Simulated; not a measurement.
System: Pd vacancy in YPd3 (Pm-3m) (neutral cell). The step: one Pd atom jumps into the vacancy from a nearby Pd site; the atom moves 2.94 Å along (-0.50, 0.00, 0.50) of the unit cell; the moving atom starts with neighbours Pd at 2.90, 3 Pd at 2.91, 2 Pd at 2.92, Pd at 2.94; 2 Y at 2.90, 2 Y at 2.92 Å and ends with Pd at 2.90, 3 Pd at 2.91, 2 Pd at 2.92, Pd at 2.94; 2 Y at 2.90, 2 Y at 2.92 Å. DFT values are from the program (plane-wave PAW, 420 eV unless said) in a cell of 32 host sites, spin-restricted, static, with no finite-size correction. Forms of the defect that were not tried may lie lower. For the PBE band: the saddle point's order was not checked, and it lies on a symmetry element of the cell, where a band can be held. Barriers on the 2×2×2 mesh are not converged: the denser mesh moves the PBE barrier by about as much as the change of functional does, so the r2SCAN value is to be compared only with PBE on the same mesh.

```tsv
Level	Forward barrier (eV)	Cost of the band or of the saddle's single point
CHGNet universal potential (has no charge state), its own band	0.48	-
PBE, a 2×2×2 k-point mesh shifted by half a step, band relaxed	0.70	around 21 core-minutes (rough)
PBE, a 4×4×4 k-point mesh shifted by half a step, same geometries	0.80	around 9 core-minutes (rough)
r2SCAN at 500 eV, a 2×2×2 k-point mesh shifted by half a step, same geometries	0.62	about 4 core-minutes (a rough figure)
```

The program is a quantum-chemistry and plane-wave code.
